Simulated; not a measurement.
Start of a relaxation of bcc W (0 0 1) on rutile TiO2 (0 0 1) (film strained to the substrate, started from cuts of the bulks and a machine-learned relaxation; slabs Ti10O20 and W12, which can lie off the formulas), prepared with a machine-learned potential:

```yaml
crystal:
  lattice:
    - [4.64350, 0.00000, 0.06875]
    - [0.00000, 4.64350, -0.03613]
    - [-0.77104, 1.73001, 26.87707]
  atoms:
    - { symbol: Ti, position: [0.05146, 0.97438, 0.10244] }
    - { symbol: Ti, position: [0.54793, 0.48337, 0.07291] }
    - { symbol: O, position: [0.34205, 0.66997, 0.11778] }
    - { symbol: O, position: [0.82897, 0.76835, 0.06002] }
    - { symbol: O, position: [0.25936, 0.20039, 0.05948] }
    - { symbol: O, position: [0.75235, 0.25858, 0.11780] }
    - { symbol: Ti, position: [0.05418, 0.93041, 0.21985] }
    - { symbol: Ti, position: [0.55319, 0.44347, 0.17880] }
    - { symbol: O, position: [0.35529, 0.62296, 0.22949] }
    - { symbol: O, position: [0.84731, 0.74184, 0.17242] }
    - { symbol: O, position: [0.25053, 0.14599, 0.17142] }
    - { symbol: O, position: [0.75186, 0.22625, 0.22946] }
    - { symbol: Ti, position: [0.06509, 0.88872, 0.33294] }
    - { symbol: Ti, position: [0.55702, 0.40974, 0.28690] }
    - { symbol: O, position: [0.36442, 0.58582, 0.34030] }
    - { symbol: O, position: [0.85816, 0.70700, 0.28417] }
    - { symbol: O, position: [0.25705, 0.10599, 0.28389] }
    - { symbol: O, position: [0.75844, 0.19175, 0.34062] }
    - { symbol: Ti, position: [0.06875, 0.85619, 0.44371] }
    - { symbol: Ti, position: [0.57396, 0.36301, 0.39680] }
    - { symbol: O, position: [0.37042, 0.55241, 0.45217] }
    - { symbol: O, position: [0.86562, 0.67271, 0.39498] }
    - { symbol: O, position: [0.26402, 0.07118, 0.39490] }
    - { symbol: O, position: [0.76701, 0.15588, 0.45203] }
    - { symbol: Ti, position: [0.07015, 0.82842, 0.55070] }
    - { symbol: Ti, position: [0.56331, 0.34561, 0.50858] }
    - { symbol: O, position: [0.36126, 0.53354, 0.56312] }
    - { symbol: O, position: [0.86475, 0.63241, 0.50551] }
    - { symbol: O, position: [0.27723, 0.04484, 0.50549] }
    - { symbol: O, position: [0.78358, 0.11113, 0.56366] }
    - { symbol: W, position: [0.81972, 0.54323, 0.69279] }
    - { symbol: W, position: [0.31805, 0.04151, 0.69277] }
    - { symbol: W, position: [0.81280, 0.06170, 0.64037] }
    - { symbol: W, position: [0.32109, 0.55342, 0.64009] }
    - { symbol: W, position: [0.82487, 0.50828, 0.80652] }
    - { symbol: W, position: [0.32478, 0.00803, 0.80652] }
    - { symbol: W, position: [0.82128, 0.02528, 0.75177] }
    - { symbol: W, position: [0.32181, 0.52472, 0.75167] }
    - { symbol: W, position: [0.83152, 0.47454, 0.91556] }
    - { symbol: W, position: [0.33240, 0.97412, 0.91555] }
    - { symbol: W, position: [0.82845, 0.99017, 0.86631] }
    - { symbol: W, position: [0.32812, 0.48996, 0.86630] }
```

Method: PBE (plane waves to 420 eV, PAW). Scalar-relativistic, without spin–orbit coupling; the runs are not spin-polarised. Its k-point mesh 6×6×1, Fermi–Dirac width 0.05 eV.

Held fixed: cell quantities a, b, gamma; free forces relaxed under 0.04 eV/Å.

### Question
What does it relax into, and how much energy is released?

### Answer
The energy falls by 3.629 eV, and the end has space group P1.

```yaml
crystal:
  lattice:
    - [4.64289, 0.00074, 0.10189]
    - [0.00249, 4.64047, -0.17153]
    - [-0.55429, 0.93186, 25.21983]
  atoms:
    - { symbol: Ti, position: [0.06302, 0.86240, 0.09485] }
    - { symbol: Ti, position: [0.56334, 0.36271, 0.04650] }
    - { symbol: O, position: [0.35920, 0.56678, 0.09509] }
    - { symbol: O, position: [0.85113, 0.64986, 0.02868] }
    - { symbol: O, position: [0.27628, 0.07510, 0.02866] }
    - { symbol: O, position: [0.76745, 0.15846, 0.09508] }
    - { symbol: Ti, position: [0.06326, 0.86287, 0.21175] }
    - { symbol: Ti, position: [0.56310, 0.36257, 0.16051] }
    - { symbol: O, position: [0.36558, 0.56017, 0.21335] }
    - { symbol: O, position: [0.86605, 0.66538, 0.15132] }
    - { symbol: O, position: [0.26040, 0.05975, 0.15130] }
    - { symbol: O, position: [0.76083, 0.16488, 0.21334] }
    - { symbol: Ti, position: [0.06327, 0.86228, 0.32755] }
    - { symbol: Ti, position: [0.56318, 0.36264, 0.27617] }
    - { symbol: O, position: [0.36640, 0.55936, 0.33235] }
    - { symbol: O, position: [0.86636, 0.66563, 0.27138] }
    - { symbol: O, position: [0.26010, 0.05939, 0.27141] }
    - { symbol: O, position: [0.76015, 0.16555, 0.33230] }
    - { symbol: Ti, position: [0.06318, 0.86247, 0.44323] }
    - { symbol: Ti, position: [0.56351, 0.36206, 0.39196] }
    - { symbol: O, position: [0.36623, 0.55953, 0.45242] }
    - { symbol: O, position: [0.86564, 0.66475, 0.39039] }
    - { symbol: O, position: [0.26089, 0.06008, 0.39039] }
    - { symbol: O, position: [0.76050, 0.16513, 0.45243] }
    - { symbol: Ti, position: [0.06365, 0.86211, 0.55725] }
    - { symbol: Ti, position: [0.56306, 0.36266, 0.50884] }
    - { symbol: O, position: [0.35123, 0.57466, 0.57507] }
    - { symbol: O, position: [0.85948, 0.65796, 0.50865] }
    - { symbol: O, position: [0.26763, 0.06634, 0.50865] }
    - { symbol: O, position: [0.77644, 0.14926, 0.57512] }
    - { symbol: W, position: [0.81285, 0.61096, 0.70785] }
    - { symbol: W, position: [0.31526, 0.11353, 0.70786] }
    - { symbol: W, position: [0.82395, 0.10212, 0.65181] }
    - { symbol: W, position: [0.30403, 0.62247, 0.65180] }
    - { symbol: W, position: [0.81384, 0.61173, 0.83113] }
    - { symbol: W, position: [0.31439, 0.11230, 0.83113] }
    - { symbol: W, position: [0.81441, 0.11174, 0.77263] }
    - { symbol: W, position: [0.31385, 0.61232, 0.77264] }
    - { symbol: W, position: [0.80418, 0.60179, 0.95196] }
    - { symbol: W, position: [0.32397, 0.12189, 0.95196] }
    - { symbol: W, position: [0.81538, 0.11054, 0.89591] }
    - { symbol: W, position: [0.31299, 0.61307, 0.89592] }
```
